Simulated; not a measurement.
Results of PBE0 form with 10 % exact exchange (PAW) for AlN (Fm-3m, No. 225; start mp-1330; rocksalt, the known high-pressure phase; wurtzite is stable at ambient pressure).

The input as run:

Input:
```yaml
crystal:
  lattice:
    - [0.0, 2.0226492985, 2.0226492985]
    - [2.0226492985, 0.0, 2.0226492985]
    - [2.0226492985, 2.0226492985, 0.0]
  atoms:
    - { symbol: Al, position: [0.5, 0.5, 0.5] }
    - { symbol: N, position: [0.0, 0.0, 0.0] }
basis:
  ecutwfc: 460
  ecutrho_ratio: 4
  xc_grid: 2
kpoints:
  mp_grid: { grid: [10, 10, 10] }
hamiltonian:
  xc: { preset: pbe0, exx: 0.1 }
  dispersion: none
  pseudopotentials: { kind: paw }
scf:
  occupations: { method: fermi_dirac, width: 0.01 }
  convergence: { dr2_threshold: 0.0000000002 }
output:
  forces: true
  stress: true
  eigenvalues: true
```

Task: How many irreducible k-points, plane waves at Γ does the program set up, and what pressure does the run end with?

Result: 47 irreducible k-points, 339 plane waves at Γ; P = 1.63 GPa, so the cell is compressed and would expand at this level.

From the output:

```
WARN output.stress: scf.exx.energy_threshold = 1e-6 eV is looser than the 2e-8 eV advised for a stress under a hybrid functional (1e-8 eV for each atom of the …
Crystal: 2 atoms, lattice volume = 16.550 Å³
Basis set: ecut = 460 eV, 339 PW (Γ), exchange–correlation on 48×48×48 points (8 copies of the dense FFT grid, shifted against one another)
Bands: 8, of which v1, the nominal top of the filled ones, is band 4 counted from 1 (3 counted from 0)
Symmetry: 48 space group operations
Space group: Fm-3m (ITA 225), of the structure as read, at distance tolerance 2.5e-5 Å
k-points: 47 of 1000
Functional: x = pbe(κ = 0.804, μ = 0.2195149727645171), c = pbe(β = 0.06672455060314922), warm-up for x = 0.9 pbe(κ = 0.804, μ = 0.2195149727645171) + 0.1 exact, c = pbe(β = 0.06672455060314922)
SCF iter   1: F=—  HF=-923.915793 eV  |F-HF|=—  |Δ(HF+E_count)|=         —  Δρ=1.45e-3  dr2=7.91e-5
SCF iter   2: F=-923.915950 eV  HF=-923.915909 eV  |F-HF|=4.12e-5  |Δ(HF+E_count)|=   1.16e-4  Δρ=7.43e-4  dr2=2.03e-5
Crystal: 2 atoms, lattice volume = 16.550 Å³
Initial density: handed on by an earlier stage of this run
Functional: x = 0.9 pbe(κ = 0.804, μ = 0.2195149727645171) + 0.1 exact, c = pbe(β = 0.06672455060314922)
  ...
Crystal: 2 atoms, lattice volume = 16.550 Å³
SCF iter   2: F=—  HF=-924.203715 eV  |F-HF|=—  |Δ(HF+E_count)|=  9.68e-10  Δρ=1.50e-6  dr2=2.08e-10
SCF iter   3: F=-924.203715 eV  HF=-924.203715 eV  |F-HF|=2.52e-11  |Δ(HF+E_count)|=   2.52e-9  Δρ=7.50e-7  dr2=3.59e-11
SCF 3 converged in 3 iterations: F = -924.203715 eV  dr2 = 3.59e-11
Free energy (F): -924.203715 eV
Internal energy: -924.203715 eV  (E = F + TS)
E sigma→0 (E₀):  -924.203715 eV
Fermi energy:    13.453682 eV
--- Stress (GPa, compression-positive) ---
        1.630527      -0.000000       0.000000
        0.000000       1.630527      -0.000000
        0.000000       0.000000       1.630527
  P = ⅓ Tr σ = 1.6305 GPa (16.305 kbar)
```

The PAW data were made under PBE.

Note: cell and atoms aren't relaxed at this level (pressure 1.6 GPa).

Computing time: around 60 core-seconds (rough).

A start named mp-… is a Materials Project structure.
